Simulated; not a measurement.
System: P3N5 (C2/c, No. 15; cell taken from a computed entry). Method: PBEsol (PAW).

Settings: plane-wave cutoff 520 eV, 8×8×4 k mesh (along the axes of the cell as run), Fermi–Dirac smearing 0.01 eV, scalar-relativistic PAW data made under PBE.

Cell (relaxed at this level):

```
CELL_PARAMETERS angstrom
      4.08121    -2.93476    -0.00093
      4.08121     2.93476    -0.00093
     -4.00882     0.00000     8.29766
ATOMIC_POSITIONS crystal
  P  0.48219 0.51781 0.25000
  P  0.51781 0.48219 0.75000
  P  0.93050 0.33866 0.55565
  P  0.06950 0.66134 0.44435
  P  0.66134 0.06950 0.94435
  P  0.33866 0.93050 0.05565
  N  0.21122 0.49951 0.59952
  N  0.78878 0.50049 0.40048
  N  0.50049 0.78878 0.90048
  N  0.49951 0.21122 0.09952
  N  0.49499 0.77172 0.19276
  N  0.50501 0.22828 0.80724
  N  0.22828 0.50501 0.30724
  N  0.77172 0.49499 0.69276
  N  0.00000 0.00000 0.50000
  N  0.00000 0.00000 0.00000
```

### Question
Estimate the band gap and direct gap at Γ that the calculation returns.

### Answer

band gap: 3.53 eV (on the SCF k mesh)
direct gap at Γ: 4.26 eV

Measured, for comparison: band gap 5.87 ± 0.2 eV (temperature not stated, not corrected to a static lattice, soft X-ray emission and absorption; as tabulated in Tolhurst et al. (2016), doi:10.1002/chem.201601149). Computed (rounded) less measured: band gap -2.34 eV.

Note: the relaxation could not lower the start's symmetry, so the cell can be a saddle point above a distorted one.

Static lattice: no zero-point or thermal effects.

It cost roughly 7 core-minutes of CPU time.
